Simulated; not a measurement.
# Pb(Se,Te): Pb8Se7Te

A 32-atom cell of Pb(Se,Te) started in the rock salt structure, site fractions Se 0.875, Te 0.125, short-range order -0.05 in the first shell of the mixed sites (0 is random, a negative value favours unlike neighbours), space group Fmmm at the end, an ordered arrangement that its symmetry holds.

The mixing enthalpy is taken against the end members in the rock salt type, relaxed in the same cell and mesh.

Level of theory: PBE (plane waves to 420 eV, PAW). No spin–orbit coupling; with elements this heavy it can move edges by tenths of an eV. Its k-point mesh 3×3×3, Fermi–Dirac width 0.01 eV.

```
Item                                                                                                   Result
----------------------------------------------------------  -------------------------------------------------
volume per atom                                                                                      30.73 Å³
Pb–Se bonds                                                      3.122 Å on average, from 3.053 to 3.145 (84)
Pb–Te bonds                                                      3.211 Å on average, from 3.208 to 3.215 (12)
mixing enthalpy per site of the mixed sublattice                                                       15 meV
departure of the mean lattice parameter from Vegard's line  under 0.15 %, inside the noise of the relaxations
PBE gap over the mesh and listed points off it                                                        0.36 eV
```

```yaml
crystal:
  lattice:
    - [-6.26487, 6.26529, 6.26529]
    - [6.26487, -6.26391, 6.26391]
    - [6.26487, 6.26391, -6.26391]
  atoms:
    - { symbol: Pb, position: [0.99407, 0.24418, 0.74989] }
    - { symbol: Pb, position: [0.98662, 0.49331, 0.49331] }
    - { symbol: Pb, position: [0.99407, 0.74989, 0.24418] }
    - { symbol: Pb, position: [0.25000, 0.00617, 0.75619] }
    - { symbol: Pb, position: [0.00011, 0.00006, 0.00006] }
    - { symbol: Pb, position: [0.25000, 0.24383, 0.49381] }
    - { symbol: Pb, position: [0.25000, 0.49381, 0.24383] }
    - { symbol: Pb, position: [0.51338, 0.75669, 0.75669] }
    - { symbol: Pb, position: [0.25000, 0.75619, 0.00617] }
    - { symbol: Pb, position: [0.50593, 0.00582, 0.50011] }
    - { symbol: Pb, position: [0.49989, 0.24994, 0.24994] }
    - { symbol: Pb, position: [0.75000, 0.49997, 0.75003] }
    - { symbol: Pb, position: [0.50593, 0.50011, 0.00582] }
    - { symbol: Pb, position: [0.75000, 0.75003, 0.49997] }
    - { symbol: Pb, position: [0.75000, 0.99997, 0.25003] }
    - { symbol: Pb, position: [0.75000, 0.25003, 0.99997] }
    - { symbol: Se, position: [0.50079, 0.75040, 0.25040] }
    - { symbol: Se, position: [0.50081, 0.00122, 0.00122] }
    - { symbol: Se, position: [0.50079, 0.25040, 0.75040] }
    - { symbol: Se, position: [0.74904, 0.49958, 0.24946] }
    - { symbol: Se, position: [0.50081, 0.49959, 0.49959] }
    - { symbol: Se, position: [0.75096, 0.75042, 0.00054] }
    - { symbol: Se, position: [0.75096, 0.00054, 0.75042] }
    - { symbol: Se, position: [0.99919, 0.24878, 0.24878] }
    - { symbol: Se, position: [0.74904, 0.24946, 0.49958] }
    - { symbol: Se, position: [0.99921, 0.49960, 0.99960] }
    - { symbol: Se, position: [0.99919, 0.75041, 0.75041] }
    - { symbol: Se, position: [0.25000, 0.00034, 0.24966] }
    - { symbol: Se, position: [0.99921, 0.99960, 0.49960] }
    - { symbol: Se, position: [0.25000, 0.24966, 0.00034] }
    - { symbol: Te, position: [0.25000, 0.50021, 0.74979] }
    - { symbol: Te, position: [0.25000, 0.74979, 0.50021] }
```
